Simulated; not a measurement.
## A computed series for Eu: response to strain

Start from Eu in the bcc (W type) structure (space group Im-3m, No. 229; a = 4.388 Å; ferromagnetic; relaxed with 0.1 eV smearing).

Strains are applied to the cell and any free atomic positions relax.

Level of theory: PBE, no spin-orbit coupling.

Notes on the quantities. energy relative to the base: free energy F.

| isotropic strain (%) | energy relative to the base (meV/atom) |
|---|---|
| -4.41 | 35.5 |
| -3.65 | ? |
| -0.63 | 0.7 |
| 0 | 0.0 |
| 2.62 | 10.5 |

Task: Fit ΔE = Aε² + Bε³ (ε in %) to the rows shown and predict the withheld row.

Result: Least squares on the printed values gives A = 1.64 and B = -0.042 meV/atom (largest residual 0.0 meV/atom); this predicts 23.9 meV/atom, and the run gives 23.9 meV/atom, in agreement.

The magnetic state is the one reached from the starting moments; the real material's order can differ, and small cells can't hold many antiferromagnetic ones. The state of the 4f shell was not checked for lower solutions. Whether these cells are dynamically stable was not tested.
